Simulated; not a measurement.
A self-consistent single point of HgSe (P3_221, 6 atoms in the cell) with the unnamed code.

Method: PBEsol-D3BJ, default PAW files made with PBE (plane waves; the unnamed code).

```
CELL_PARAMETERS angstrom
      4.32718     0.00000     0.00000
     -2.16359     3.74745     0.00000
      0.00000     0.00000     9.91337
ATOMIC_POSITIONS crystal
  Hg 0.71980 0.00000 0.66667
  Hg 0.00000 0.71980 0.33333
  Hg 0.28020 0.28020 0.00000
  Se 0.48890 0.00000 0.16667
  Se 0.00000 0.48890 0.83333
  Se 0.51110 0.51110 0.50000
```

Reference input (self-consistent single point, DFT, PBEsol, plane waves, default PAW files made with PBE): kpoints.mp_grid.grid = 5 5 2; hamiltonian.xc = pbesol; hamiltonian.pseudopotentials = {kind: paw} (the program's default PAW files); scf.occupations.method = gaussian; scf.occupations.width = 0.05 eV. This run's input differs from it in these lines:

```diff
@@ -17,2 +17,3 @@
   xc: pbesol
+  dispersion: d3bj
   pseudopotentials: { kind: paw }
```

The program printed (abridged):

```
SCF iter   1: F=—  HF=-57279.632403 eV  |F-HF|=—  |Δ(HF+E_count)|=         —  Δρ=2.23e-3  dr2=1.05e-2  ethr=1.77e-3  ⟨swp⟩=5.8  Hψ=2283  notcnv=0  defer=10
all-band conjugate gradients solve this SCF's bands
preconditioner: auto → Resta (q_TF=auto, 2.553 Å⁻¹)
SCF iter   2: F=—  HF=-57279.633709 eV  |F-HF|=—  |Δ(HF+E_count)|=   1.31e-3  Δρ=1.23e-3  dr2=2.99e-3  ethr=9.75e-6  ⟨swp⟩=2.0  Hψ=1170  notcnv=0  defer=17
   [... lines left out ...]
SCF iter   4: F=—  HF=-57279.633472 eV  |F-HF|=—  |Δ(HF+E_count)|=   6.56e-5  Δρ=1.40e-4  dr2=3.78e-5  ethr=3.18e-7  ⟨swp⟩=2.0  Hψ=885  notcnv=0  defer=17
SCF iter   5: F=—  HF=-57279.633504 eV  |F-HF|=—  |Δ(HF+E_count)|=   3.19e-5  Δρ=4.77e-5  dr2=4.28e-6  ethr=3.50e-8  ⟨swp⟩=2.0  Hψ=846  notcnv=0  defer=17
SCF iter   6: F=—  HF=-57279.633506 eV  |F-HF|=—  |Δ(HF+E_count)|=   1.83e-6  Δρ=1.40e-5  dr2=3.04e-7  ethr=3.96e-9  ⟨swp⟩=2.0  Hψ=1035  notcnv=0  defer=17
SCF iter   7: F=-57279.633506 eV  HF=-57279.633506 eV  |F-HF|=1.29e-8  |Δ(HF+E_count)|=   4.30e-7  Δρ=2.56e-6  dr2=1.30e-8  ethr=9.26e-11  ⟨swp⟩=9.5  Hψ=2905  notcnv=0
SCF 1 converged in 7 iterations: F = -57279.633506 eV  dr2 = 1.30e-8
Free energy (F): -57279.633506 eV
Internal energy: -57279.633506 eV  (E = F + TS)
E sigma→0 (E₀):  -57279.633506 eV
Fermi energy:    9.691792 eV
--- Forces (eV/Å), atoms counted from 1 ---
  atom   1  Hg    -0.00470653    -0.00000000    -0.00000000
  atom   2  Hg     0.00235327    -0.00407598     0.00000000
  atom   3  Hg     0.00235327     0.00407598     0.00000000
  atom   4  Se     0.41918750     0.00000003    -0.00000000
  atom   5  Se    -0.20959378     0.36302701     0.00000000
  atom   6  Se    -0.20959373    -0.36302704    -0.00000000
--- Stress (GPa, compression-positive) ---
       -1.131198       0.000000       0.000000
        0.000000      -1.131198      -0.000000
        0.000000      -0.000000      -1.164822
  P = ⅓ Tr σ = -1.1424 GPa (-11.424 kbar)
  The stress holds the Pulay correction. Without it, at fixed plane waves, as pw.x and ABINIT print it: P = -1.1698 GPa
```

The run converged in 7 iterations. Against the reference run the pressure goes from 0.80 to -1.14 GPa, the largest force hardly changes (0.425 to 0.419 eV/Å) and the gap on the mesh stays at 1.082 eV.

The starting cell was generated: these elements placed on a structure prototype, without a prior relaxation; it need not be a known phase or ordering of this composition. Its lattice was rescaled by a random factor within 2.5 % of one. Spin-orbit coupling is off. The unnamed code's pressure includes its estimate of the finite-basis (Pulay) stress.

Keys are those of the unnamed code.
